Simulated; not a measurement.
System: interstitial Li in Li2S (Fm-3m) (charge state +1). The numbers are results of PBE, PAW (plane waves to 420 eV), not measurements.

96-site cell at the relaxed PBE lattice, the Γ point alone, smearing 0.01 eV, spin-restricted, no finite-size correction. Static, classical nuclei. The charge state is imposed; whether it is stable for some Fermi level was not computed. Sites that were not tried may lie lower.

Barriers: single points on a 2×2×2 k-point mesh shifted by half a step at the bands' geometries.

The step: several atoms move together, Li the farthest. Atoms about the jump, Cartesian Å from the middle of the jump, before and after:

| atom | x0 | y0 | z0 | x1 | y1 | z1 |
|---|---|---|---|---|---|---|
| Li1 | 0.67 | -0.75 | -0.67 | -0.67 | 0.75 | 0.67 |
| S2 | 0.67 | 2.00 | -0.67 | 0.69 | 2.11 | -0.69 |
| S3 | 0.67 | -0.76 | 2.09 | 0.58 | -0.76 | 2.18 |
| S4 | -2.08 | -0.76 | -0.67 | -2.18 | -0.76 | -0.58 |
| Li5 | 2.18 | 0.75 | 0.83 | 2.11 | 0.68 | 0.74 |
| Li6 | -0.83 | 0.75 | -2.18 | -0.74 | 0.68 | -2.11 |
| Li7 | -0.83 | 0.75 | 0.84 | -2.16 | -0.76 | 2.17 |
| Li8 | -0.83 | -2.26 | 0.83 | -0.68 | -2.27 | 0.67 |
| Li9 | 2.18 | 0.75 | -2.18 | 2.11 | 0.67 | -2.11 |
| Li10 | 2.18 | -2.26 | 0.83 | 2.10 | -2.19 | 0.74 |
| Li11 | -0.83 | -2.26 | -2.18 | -0.74 | -2.19 | -2.11 |
| S12 | 3.43 | -0.76 | -0.67 | 3.53 | -0.76 | -0.66 |
| S13 | 0.67 | -0.76 | -3.43 | 0.66 | -0.76 | -3.53 |
| Li14 | 2.18 | -2.26 | -2.18 | 2.11 | -2.19 | -2.11 |
| S15 | 0.67 | -3.52 | -0.67 | 0.69 | -3.63 | -0.69 |
| Li16 | -0.76 | 3.53 | 0.76 | -0.74 | 3.53 | 0.74 |

Task: Where do these atoms stand at the saddle point, and how high is it?

Result: 
```csv
atom,x,y,z
Li1,0.16,-0.15,-0.15
S2,0.73,2.06,-0.73
S3,0.62,-0.77,2.13
S4,-2.12,-0.77,-0.62
Li5,2.23,0.78,0.81
Li6,-0.80,0.78,-2.23
Li7,-1.66,-0.15,1.66
Li8,-0.75,-2.46,0.75
Li9,2.15,0.70,-2.15
Li10,2.14,-2.23,0.76
Li11,-0.76,-2.23,-2.14
S12,3.49,-0.74,-0.65
S13,0.66,-0.74,-3.49
Li14,2.12,-2.19,-2.11
S15,0.69,-3.62,-0.68
Li16,-0.75,3.32,0.75
```
It lies 0.48 eV above the start and 0.48 eV above the end. The saddle point's order was not checked, and it lies on a symmetry element of the cell, where a band can be held. Symmetry-equivalent saddle points exist between the same ends.
